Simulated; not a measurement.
Consider this model of amorphous Si16O36 on diamond (111). The frame is taken from a snapshot of dynamics held at 300 K (mean kinetic temperature of the stretch 299 K), run with the CHGNet potential and a short-range wall. O atoms were pushed apart under 1.9 Å during the dynamics, to hinder bonds among them. The film was packed at a set density and make-up, and crystal atoms are held in the hot stages. The stretch lasted under a few ps.

```
CELL_PARAMETERS angstrom
      7.57640     0.00000     0.00000
      0.00000     8.74847     0.00000
      0.00000     0.00000    22.55478
ATOMIC_POSITIONS crystal
  C  0.16862 0.07277 0.01688
  C  0.00639 0.32405 0.02165
  C  0.17184 0.57373 0.01610
  C  0.99459 0.82441 0.01716
  C  0.50789 0.07704 0.01846
  C  0.33158 0.32216 0.01472
  C  0.50340 0.57962 0.01335
  C  0.33564 0.83817 0.00961
  C  0.83855 0.08212 0.01163
  C  0.67704 0.32331 0.01995
  C  0.82855 0.56456 0.01353
  C  0.66193 0.82500 0.01174
  C  0.00210 0.99131 0.03353
  C  0.16116 0.23793 0.03700
  C  0.00661 0.49077 0.03345
  C  0.16969 0.73743 0.03288
  C  0.33520 0.99785 0.03353
  C  0.49988 0.24074 0.03423
  C  0.33246 0.49334 0.03270
  C  0.50239 0.74795 0.03538
  C  0.66923 0.99292 0.03754
  C  0.83899 0.24522 0.04063
  C  0.66976 0.48881 0.03901
  C  0.83773 0.74163 0.03128
  C  0.99669 0.00321 0.10302
  C  0.16435 0.25236 0.10759
  C  0.99682 0.49799 0.10384
  C  0.16067 0.75135 0.10404
  C  0.33236 0.99928 0.10328
  C  0.49988 0.24620 0.10572
  C  0.33798 0.50184 0.10774
  C  0.49666 0.75268 0.10469
  C  0.66391 0.99686 0.10749
  C  0.83152 0.24768 0.10992
  C  0.66950 0.50035 0.10682
  C  0.83466 0.75252 0.10479
  C  0.00000 0.16667 0.12758
  C  0.16666 0.41667 0.12758
  C  0.00000 0.66666 0.12758
  C  0.16666 0.91666 0.12758
  C  0.33334 0.16667 0.12758
  C  0.50000 0.41667 0.12758
  C  0.33334 0.66666 0.12758
  C  0.50000 0.91666 0.12758
  C  0.66666 0.16667 0.12758
  C  0.83334 0.41667 0.12758
  C  0.66666 0.66666 0.12758
  C  0.83334 0.91666 0.12758
  C  0.00000 0.16667 0.19615
  C  0.16666 0.41667 0.19615
  C  0.00000 0.66666 0.19615
  C  0.16666 0.91666 0.19615
  C  0.33334 0.16667 0.19615
  C  0.50000 0.41667 0.19615
  C  0.33334 0.66666 0.19615
  C  0.50000 0.91666 0.19615
  C  0.66666 0.16667 0.19615
  C  0.83334 0.41667 0.19615
  C  0.66666 0.66666 0.19615
  C  0.83334 0.91666 0.19615
  C  0.16666 0.08333 0.21901
  C  0.00000 0.33334 0.21901
  C  0.16666 0.58334 0.21901
  C  0.00000 0.83333 0.21901
  C  0.50000 0.08333 0.21901
  C  0.33334 0.33334 0.21901
  C  0.50000 0.58334 0.21901
  C  0.33334 0.83333 0.21901
  C  0.83334 0.08333 0.21901
  C  0.66666 0.33334 0.21901
  C  0.83334 0.58334 0.21901
  C  0.66666 0.83333 0.21901
  C  0.16666 0.08333 0.28757
  C  0.00000 0.33334 0.28757
  C  0.16666 0.58334 0.28757
  C  0.00000 0.83333 0.28757
  C  0.50000 0.08333 0.28757
  C  0.33334 0.33334 0.28757
  C  0.50000 0.58334 0.28757
  C  0.33334 0.83333 0.28757
  C  0.83334 0.08333 0.28757
  C  0.66666 0.33334 0.28757
  C  0.83334 0.58334 0.28757
  C  0.66666 0.83333 0.28757
  C  0.99702 0.00214 0.30892
  C  0.17047 0.25226 0.30826
  C  0.99539 0.49592 0.30812
  C  0.16366 0.75223 0.31315
  C  0.32981 0.00013 0.31234
  C  0.49818 0.25123 0.31211
  C  0.33066 0.49830 0.31320
  C  0.49812 0.74665 0.30949
  C  0.65811 0.00761 0.31120
  C  0.83426 0.25376 0.31229
  C  0.66768 0.49993 0.30829
  C  0.83655 0.74444 0.30944
  C  0.99765 0.99384 0.37760
  C  0.16668 0.24961 0.37822
  C  0.00472 0.49552 0.38024
  C  0.16032 0.75315 0.37974
  C  0.33481 0.00539 0.38033
  C  0.50551 0.25022 0.38176
  C  0.32998 0.49253 0.38190
  C  0.50090 0.74637 0.37854
  C  0.66916 0.99918 0.38112
  C  0.84545 0.24860 0.37867
  C  0.66065 0.49796 0.38135
  C  0.83106 0.74610 0.37751
  C  0.00490 0.16256 0.39279
  C  0.15825 0.41058 0.39326
  C  0.99812 0.66209 0.39902
  C  0.16886 0.92579 0.40151
  C  0.33100 0.16533 0.40557
  C  0.49604 0.41288 0.39834
  C  0.32829 0.66728 0.40297
  C  0.50550 0.91417 0.40495
  C  0.67524 0.16580 0.40351
  C  0.82885 0.41765 0.40461
  C  0.66309 0.66756 0.39315
  C  0.83177 0.91052 0.39092
  Si 0.15185 0.78436 0.50622
  Si 0.46586 0.04049 0.83613
  Si 0.89608 0.54092 0.51453
  Si 0.59555 0.61982 0.93245
  Si 0.28489 0.54690 0.85304
  Si 0.19252 0.43880 0.71808
  Si 0.63679 0.07322 0.62794
  Si 0.82415 0.79157 0.58461
  Si 0.95445 0.16687 0.71326
  Si 0.37803 0.29258 0.93093
  Si 0.10889 0.63168 0.61411
  Si 0.77187 0.31433 0.93556
  Si 0.53225 0.09711 0.49479
  Si 0.18083 0.85576 0.88475
  Si 0.34228 0.13376 0.71280
  Si 0.86032 0.08588 0.84383
  O  0.32721 0.89510 0.83344
  O  0.21699 0.55860 0.66641
  O  0.88634 0.10439 0.77479
  O  0.26799 0.51114 0.78085
  O  0.43194 0.14238 0.77818
  O  0.23923 0.72830 0.56918
  O  0.57165 0.38444 0.92026
  O  0.56669 0.14900 0.56398
  O  0.96190 0.87185 0.53875
  O  0.13533 0.06428 0.71157
  O  0.23658 0.39680 0.89302
  O  0.31767 0.67018 0.46579
  O  0.65868 0.80098 0.95007
  O  0.03654 0.49094 0.56776
  O  0.01692 0.96549 0.87412
  O  0.67358 0.99757 0.84457
  O  0.94497 0.72241 0.64224
  O  0.80533 0.54547 0.94840
  O  0.47167 0.61942 0.87340
  O  0.83981 0.26255 0.86616
  O  0.73602 0.64101 0.54856
  O  0.83289 0.41611 0.46872
  O  0.67612 0.89795 0.61307
  O  0.31391 0.83799 0.94679
  O  0.34128 0.31857 0.69947
  O  0.40535 0.13853 0.89542
  O  0.50738 0.91975 0.47095
  O  0.16002 0.92465 0.46163
  O  0.46765 0.04565 0.66738
  O  0.00254 0.35101 0.72052
  O  0.99253 0.67077 0.46651
  O  0.81379 0.14470 0.65730
  O  0.12697 0.67505 0.87157
  O  0.34511 0.18528 0.46917
  O  0.81694 0.12224 0.95471
  O  0.70506 0.15921 0.46187
```

All values below come from PBE, scalar-relativistic without spin-orbit coupling (plane waves to 420 eV, PAW). Sampling: a 2×2×1 Γ-centred mesh; Fermi-Dirac width 0.05 eV; no spin polarisation.

What static pressure (without the ions' kinetic part) does the frame have on this sampling and cutoff?

2.05 GPa

Which atoms bear the largest forces, and how large is the r.m.s. force component?

C93 (3.61 eV/Å along [0.65, -0.75, -0.13]), C8 (3.31 eV/Å along [-0.55, -0.83, -0.03]), C9 (3.28 eV/Å along [-0.48, 0.21, 0.85]), C112 (3.22 eV/Å along [-0.26, -0.96, -0.03]), C2 (3.16 eV/Å along [-0.88, 0.15, -0.44]), C117 (3.10 eV/Å along [0.37, -0.08, -0.93]), C110 (3.07 eV/Å along [0.91, 0.27, 0.31]), C99 (3.01 eV/Å along [-0.93, 0.26, -0.26]). The r.m.s. component is 0.98 eV/Å.
